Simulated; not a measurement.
The reference is W in the bcc (W type) structure (space group Im-3m, No. 229; a = 3.1838 Å; relaxed with 0.1 eV smearing). Axes: x, y, z lie along the cube axes.

Computed with PBE, no spin-orbit coupling.

For the base:

```
Property                            Value
-----------------------------  ----------
Pressure                          0.0 GPa
Shortest interatomic distance  5.210 bohr
```

The change: biaxial strain −2.50 %, plane normal [001], relaxed out of plane (Cartesian); in-plane vectors clamped, the third vector and the atoms free.

Task: Estimate the effect on the pressure.

Result: The pressure (mean of the normal stresses, compression positive) goes from zero to 9.8 GPa.

Task: How does this affect the shortest interatomic distance?

Result: The shortest interatomic distance falls by 0.048 bohr (5.210 bohr → 5.162 bohr).

Task: What does the calculation give for the ratio −ε⊥/ε∥ after the change?

Result: The ratio −ε⊥/ε∥ comes out as 0.86.

Whether these cells are dynamically stable was not tested. All final runs are without spin polarisation.
